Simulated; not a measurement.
## By hand: formation energy of the neutral V_Mg in MgO (rock salt, Fm-3m)

Subject: the formation energy of the neutral V_Mg in MgO (rock salt, Fm-3m). Reaction: 7 MgO (rock salt) + 1/2 O2 (gas) → cell A.

A: a supercell of 16 sites of MgO (rock salt, Fm-3m) with one empty Mg site amid 6 O; partly filled levels (a metallic host or states in the gap) with PBE; spin state with PBE: parallel moments, net moment 2.0 μB a cell.

The program with PAW potentials; structures come from PBE relaxations, nuclei static, no net charge. The program runs with its PAW set soft_1. Other levels take these structures. The lattices are those relaxed with PBE, so at other levels the solids can be strained. A dispersion term (D3(BJ), or D4 for r2SCAN) was computed beside these levels and is taken off wherever the name lacks it. Space groups of crystals are read within 0.01 Å. Spin states are those reached from the starting moments, not proven ground states. The cell is small for its defects, so this is an ordered compound on the host's lattice rather than an isolated defect. The value holds for the reservoirs listed; other chemical potentials shift it. Cell A has symmetry Fm-3m within 0.02 Å and got no random move, so less symmetric positions, which may lie lower, weren't tried.

Total energies of the cells in eV, at zero smearing width. They compare only within one column; the weights balance every element.

```
cell             atoms  weight        r2SCAN
---------------  -----  ------  ------------
A: MgO:V_Mg         15      +1  -18050.92455
MgO (rock salt)     16    −7/8  -19986.49847
O2 (gas)             2    −1/2   -1131.97288
```

r2SCAN: (-18050.92455) − 7/8 × (-19986.49847) − 1/2 × (-1131.97288) = 3.248 eV.

What follows from the r2SCAN value: The value above is the O-rich limit, with O2 (gas) as reservoir. The host forms with -2.96 eV/atom at this level, so before it gives way to its other element Δμ(O) can go down to -2.96 × 2 = -5.92 eV (other compounds may narrow the range). The defect takes up 1 O, so the O-poor limit is 3.25 − 1 × (-5.92) = 9.17 eV.
